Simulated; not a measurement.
# Effect of strain tensor (xx, yy, zz, yz, xz, xy) = (−0.67, −1.04, +0.20, +0.51, +0.20, +1.18) % on SiS2

The parent structure is SiS2 (space group I-42d, No. 122; a = 5.5559 Å, c = 8.6945 Å). Axes: x, y, z lie along a, b, c of the conventional cell.

One thing is altered: the symmetric strain tensor [-0.0067 0.0118 0.0020; 0.0118 -0.0104 0.0050; 0.0020 0.0050 0.0020]; the atoms relax in the strained cell.

All numbers come from r2SCAN/PAW, no spin-orbit coupling, earlier PAW set. Γ-centred 8×8×8 mesh, Fermi–Dirac width 0.05 eV.

```tsv
quantity	base	changed	shift
volume per atom	22.37 Å³	22.02 Å³	-0.341 Å³
energy relative to the base (free energy F)	0 meV/atom	+1.5 meV/atom	+1.5 meV/atom
pressure (mean of the normal stresses, compression positive)	0.00 GPa	0.44 GPa	+0.44 GPa
band gap	3.54 eV	3.49 eV	-0.05 eV
gap character	indirect, S₀ → Γ	indirect, k = (3/8, -3/8, 1/4) in the run's primitive reciprocal basis → Γ	–
smallest direct gap	3.70 eV	3.61 eV	-0.083 eV
electron mass	0.38 mₑ along c, 0.61 mₑ across (at Γ)	0.38 mₑ along z, 0.59 mₑ across (at Γ)	–
largest internal atomic displacement	–	0.032 Å	–
stress (xx, yy, zz, yz, xz, xy; compression positive)	–	(0.33, 0.57, 0.42, -0.38, -0.14, -0.42) GPa	–
```

Effective masses come from finite differences of ±0.01 Å⁻¹. The valence-band maximum was found at a special point of the band path in the base but at a point of the coarse 8×8×8 mesh in the strained cell, where the true maximum may lie between mesh points, so the small shift of the band gap is only rough. No phonon test of stability was made. k-point labels follow each cell's own Brillouin zone.
